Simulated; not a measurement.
# BaF2 under a change: Ba → Ca

Consider BaF2 (space group P6_3/mmc, No. 194; a = 4.358 Å, c = 5.996 Å; a cell from a computed database, its experimental status unchecked).

The change: every Ba is replaced by Ca, then cell and atoms are relaxed.

The values are results of PBEsol/PAW, spin-orbit coupling left out, not measurements. Settings: 10×10×6 k-points, 0.05 eV Fermi–Dirac smearing, for the changed cell.

- Volume per atom: 11.99 Å³ (base 16.43 Å³)
- Density: 3.60 g/cm³ (base 5.90 g/cm³)
- c/a ratio: 1.472 (base 1.376)
- Space group: P6_3/mmc (No. 194) (base P6_3/mmc (No. 194))
- Shortest interatomic distance: 2.215 Å (base 2.516 Å)
- Band gap: 6.02 eV (base 5.98 eV)
- Gap character: direct at Γ (base indirect, Γ → K)
- Width of the top valence band: 0.78 eV (base 0.65 eV)
- Electron mass: 0.41 mₑ along c, 0.79 mₑ across (at Γ) (base 0.55 mₑ along c, 0.62 mₑ across (at K))
- Valence-band top at Γ (three highest levels, from the VBM): 0.00, -0.53, -0.53 eV (base 0.00, -0.27, -0.27 eV)

Final structure:

```yaml
crystal:
  lattice:
    - [3.83590, 0.00000, 0.00000]
    - [-1.91795, 3.32198, 0.00000]
    - [0.00000, 0.00000, 5.64697]
  atoms:
    - { symbol: Ca, position: [0.33333, 0.66667, 0.25000] }
    - { symbol: Ca, position: [0.66667, 0.33333, 0.75000] }
    - { symbol: F, position: [0.00000, 0.00000, 0.50000] }
    - { symbol: F, position: [0.00000, 0.00000, 0.00000] }
    - { symbol: F, position: [0.66667, 0.33333, 0.25000] }
    - { symbol: F, position: [0.33333, 0.66667, 0.75000] }
```

Masses are band curvatures over ±0.01 Å⁻¹ around the edge. No phonon test of stability was made. As relaxed here, CaF2 is a hypothetical phase, not in the database extracts checked.
